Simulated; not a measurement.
**PbSe, response to strain**

Base system: PbSe in the rock salt structure (space group Fm-3m, No. 225; a = 6.218 Å). Axes: x, y, z lie along the cube axes.

Strains are applied to the cell and any free atomic positions relax; under biaxial strain the out-of-plane vector relaxes too.

Computed with plane-wave PAW DFT at the PBE level (unnamed code 420 eV), no spin-orbit coupling, earlier PAW set.

Candidates:
(a) strain tensor (xx, yy, zz, yz, xz, xy) = (+1.88, −1.50, −0.27, +0.20, −1.91, −0.45) %
(b) isotropic strain +2.00 %
(c) biaxial strain +0.74 %, plane normal [001], relaxed out of plane

Notes on the quantities. energy relative to the base: free energy F.

**Question.** Order them by energy relative to the base, lowest first.

**Answer.** (c) biaxial strain +0.74 %, plane normal [001], relaxed out of plane (+1.3 meV/atom), (a) strain tensor (xx, yy, zz, yz, xz, xy) = (+1.88, −1.50, −0.27, +0.20, −1.91, −0.45) % (+7.9 meV/atom), (b) isotropic strain +2.00 % (+15 meV/atom)

Stability against distortions was not tested.
